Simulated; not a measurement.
# LaCoO3: pressure series

The reference is LaCoO$_{3}$ (space group R-3c, No. 167; a = 5.404 Å, c = 12.932 Å (hexagonal axes); ferromagnetic).

Cell and atoms are relaxed at each pressure.

Computed with PBEsol/PAW, no spin-orbit coupling.

Notes on the quantities. enthalpy: H = E + PV relative to the base's energy.

```tsv
case	lattice parameter a	enthalpy	magnetic state
base	5.404 Å	–	ferromagnetic
pressure 0.3 GPa	5.401 Å	+0.02 eV/atom	ferromagnetic
pressure 0.7 GPa	5.397 Å	+0.05 eV/atom	ferromagnetic
pressure 1.5 GPa	5.389 Å	+0.10 eV/atom	ferromagnetic
pressure 3 GPa	5.376 Å	+0.20 eV/atom	ferromagnetic
pressure 5 GPa	5.358 Å	+0.34 eV/atom	ferromagnetic
pressure 7.5 GPa	5.341 Å	+0.50 eV/atom	non-magnetic
```

Load acts through the strain it causes; cell and atoms are relaxed under it. Stability against distortions was not tested. Competing high-pressure phases were not computed. Starting moments died away, wholly or in part, for pressure 7.5 GPa; another magnetic solution may exist. No Hubbard U is applied and the magnetic state is the run's own (LaCoO3 ferromagnetic; LaCoO3 non-magnetic); other magnetic orders, which need larger cells, were not tried and can change the gap.
